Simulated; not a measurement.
The reference is an 8-atom supercell of ZnTe in the zinc blende structure (space group F-43m, No. 216; a = 6.179 Å) at its relaxed geometry.

Computed with PBE/PAW, no spin-orbit coupling.

One neutral defect a cell, atoms relaxed at fixed cell.

One change was made to it. Results:

```tsv
quantity	base	after
pressure	0.0 GPa	3.2 GPa
largest displacement of a host atom from its site in the perfect cell	–	0.03 Å
```

Problem. Which change produced these results?
(A) Zn on a Te site (antisite)
(B) Li interstitial (started 2.68 Å from the nearest host atom)
(C) Zn interstitial (started 2.52 Å from the nearest host atom), symmetric start

Solution. B, Li interstitial (started 2.68 Å from the nearest host atom). For comparison, the pressure in the other runs: Zn interstitial (started 2.52 Å from the nearest host atom), symmetric start gives 5.0 GPa; Zn on a Te site (antisite) gives -0.6 GPa.

Other magnetic orders, which the real material may have, were not ruled out. In so small a cell the defect repeats every few ångströms: this is an ordered compound, not a dilute defect. The mesh was chosen for an insulator and is coarse for the gapless case. Defects with a symmetric start kept the site's symmetry and may sit on a saddle; the others started slightly shaken. Seeded moments were not kept for Li interstitial (started 2.68 Å from the nearest host atom), Zn interstitial (started 2.52 Å from the nearest host atom) and Zn on a Te site (antisite).
